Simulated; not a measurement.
A periodic cell of InN (wurtzite) whose third vector is tilted, so that it holds one planar fault; atoms relaxed along the normal.

```xyz
40
Lattice="6.2015 0.0000 0.0000 0.0000 6.8054 0.0000 0.0000 7.1502 15.2243" Properties=species:S:1:pos:R:3 pbc="T T T"
In     0.0000    -4.9184     1.6907
N      2.0672    -4.3218     1.3744
In     2.0672    -2.4576     0.1823
N      0.0000   -26.4694    15.0847
In     3.1008     0.9451     0.1823
N      5.1679   -23.0667    15.0847
In     5.1679    -1.5157     1.6907
N      3.1008    -0.9190     1.3744
In     0.0000    -9.8402     4.7710
N      2.0672    -9.2435     4.4044
In     2.0672    -7.3793     3.2639
N      0.0000    -6.7826     2.9030
In     3.1008    -3.9766     3.2639
N      5.1679    -3.3799     2.9030
In     5.1679    -6.4374     4.7710
N      3.1008    -5.8407     4.4044
In     0.0000   -14.7619     7.7930
N      2.0672   -14.1652     7.4268
In     2.0672   -12.3010     6.2802
N      0.0000   -11.7043     5.9215
In     3.1008    -8.8983     6.2802
N      5.1679    -8.3016     5.9215
In     5.1679   -11.3591     7.7930
N      3.1008   -10.7624     7.4268
In     0.0000   -19.6836    10.8161
N      2.0672   -19.0869    10.4462
In     2.0672   -17.2227     9.2969
N      0.0000   -16.6260     8.9390
In     3.1008   -13.8200     9.2969
N      5.1679   -13.2233     8.9390
In     5.1679   -16.2809    10.8161
N      3.1008   -15.6842    10.4462
In     0.0000   -24.6053    13.8406
N      2.0672   -24.0086    13.5528
In     2.0672   -22.1444    12.3050
N      0.0000   -21.5477    11.9509
In     3.1008   -18.7417    12.3050
N      5.1679   -18.1450    11.9509
In     5.1679   -21.2026    13.8406
N      3.1008   -20.6059    13.5528
```

k-points: Γ-centred 4×4×2 mesh; occupations: Fermi-Dirac, 0.050 eV; spin polarisation not allowed. Spin-orbit coupling is left out.

Problem. By how much is the crystal slipped, and what fault energy does the program with PBE give against the unslipped cell?

Solution. On the pyramidal II {11-22} plane the upper crystal moved by 12/18 of 1/3<11-23>, a shift of (0.00, 4.54) Å; the fault energy is 1940 mJ/m² at the held height of the stack.
